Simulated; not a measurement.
CdGa2Se4, response to strain

Take CdGa$_{2}$Se$_{4}$ (space group I-4, No. 82; a = 5.868 Å, c = 10.979 Å) as the base. Axes: x, y, z lie along a, b, c of the conventional cell.

Strains are applied to the cell and any free atomic positions relax.

Method: Kohn–Sham DFT with the PBE functional, run with PAW and 420 eV plane waves, without spin-orbit coupling.

Notes on the quantities. energy relative to the base: free energy F.

```
change                          energy relative to the base  band gap  shortest interatomic distance
------------------------------  ---------------------------  --------  -----------------------------
base                                             0 meV/atom   1.34 eV                        2.455 Å
uniaxial strain ε_zz = +0.75 %                +0.2 meV/atom   1.32 eV                     (withheld)
uniaxial strain ε_zz = +1.50 %                +0.9 meV/atom   1.31 eV                     (withheld)
uniaxial strain ε_zz = +2.25 %                   (withheld)   1.29 eV                        2.466 Å
uniaxial strain ε_zz = +3.00 %                +3.5 meV/atom   1.27 eV                        2.469 Å
```

**Question.** Some entries are withheld; estimate them.

**Answer.** 
- uniaxial strain ε_zz = +0.75 %, shortest interatomic distance: 2.459 Å
- uniaxial strain ε_zz = +1.50 %, shortest interatomic distance: 2.462 Å
- uniaxial strain ε_zz = +2.25 %, energy relative to the base: +2.0 meV/atom

No phonon test of stability was made.
